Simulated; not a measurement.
**BeS: response to strain**

Start from BeS in the zinc blende structure (space group F-43m, No. 216).

```yaml
crystal:
  lattice:
    - [0.00000, 2.43806, 2.43806]
    - [2.43806, 0.00000, 2.43806]
    - [2.43806, 2.43806, 0.00000]
  atoms:
    - { symbol: Be, position: [0.00000, 0.00000, 0.00000] }
    - { symbol: S, position: [0.25000, 0.25000, 0.25000] }
```

Cartesian axes are those of the cell as printed.

Strains are applied to the cell and any free atomic positions relax; under biaxial strain the out-of-plane vector relaxes too.

Method: PBE (PAW, no spin-orbit coupling).

```json
[
 {"biaxial strain, plane normal [111], relaxed out of plane (%)": "-2.5", "out-of-plane strain (%)": "0.97"},
 {"biaxial strain, plane normal [111], relaxed out of plane (%)": "-2.08", "out-of-plane strain (%)": "0.80"},
 {"biaxial strain, plane normal [111], relaxed out of plane (%)": "-1.67", "out-of-plane strain (%)": "?"},
 {"biaxial strain, plane normal [111], relaxed out of plane (%)": "-1.25", "out-of-plane strain (%)": "0.47"},
 {"biaxial strain, plane normal [111], relaxed out of plane (%)": "-0.83", "out-of-plane strain (%)": "0.31"},
 {"biaxial strain, plane normal [111], relaxed out of plane (%)": "-0.42", "out-of-plane strain (%)": "0.16"},
 {"biaxial strain, plane normal [111], relaxed out of plane (%)": "0", "out-of-plane strain (%)": "0.00"}
]
```

Question: Fit ε⊥ = −νε + γε² (strains in %) to the rows shown and predict the withheld row.

Answer: Least squares on the printed values gives ν = 0.37 (the biaxial Poisson response) and γ = 0.008 (largest residual 0.00 %); this predicts 0.64 %, and the run gives 0.64 %, in agreement.

Stability against distortions was not tested.
